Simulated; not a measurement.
# AlN: carrier doping

Base system: AlN in the rock salt structure (space group Fm-3m, No. 225; a model cell, its experimental status unchecked).

```
AlN
1.0
    0.00000     2.03528     2.03528
    2.03528     0.00000     2.03528
    2.03528     2.03528     0.00000
Al N
1 1
Cartesian
  0.00000   0.00000   0.00000
  2.03528   2.03528   2.03528
```

Carriers are added at fixed cell with a uniform background; the Fermi–Dirac width is that of 300 K.

Levels (PAW): PBE (420 eV, spin-orbit coupling left out); PBEsol (420 eV, no SOC).

The base cell above is that of PBE; each level relaxes its own structures.

Notes on the quantities. Fermi level from band edge: Fermi level relative to the doped band's edge (positive inside the band; to 0.05 eV).

| case | Fermi level from band edge, PBE | Fermi level from band edge, PBEsol |
|---|---|---|
| electrons 5.0×10^20 cm⁻³ | +0.25 eV | +0.25 eV |
| electrons 7.0×10^20 cm⁻³ | +0.30 eV | +0.30 eV |
| electrons 1.0×10^21 cm⁻³ | +0.40 eV | +0.35 eV |
| electrons 1.0×10^22 cm⁻³ | +1.25 eV | +1.20 eV |
| holes 5.0×10^20 cm⁻³ | +0.05 eV | +0.05 eV |
| holes 7.0×10^20 cm⁻³ | +0.10 eV | +0.10 eV |
| holes 1.0×10^21 cm⁻³ | +0.10 eV | +0.10 eV |
| holes 1.0×10^22 cm⁻³ | +0.50 eV | +0.50 eV |

The two levels differ by at most about 0.05 eV. They put the cases in the same order.

Carriers are added with a uniform compensating background; total energy and stress of such cells depend on the potential's zero and are not compared; many-body gap narrowing is missing at this level. Stability against distortions was not tested. The base started in P3_121 and relaxed to Fm-3m at this level. This is not the structure that AlN has at room temperature and ambient pressure.
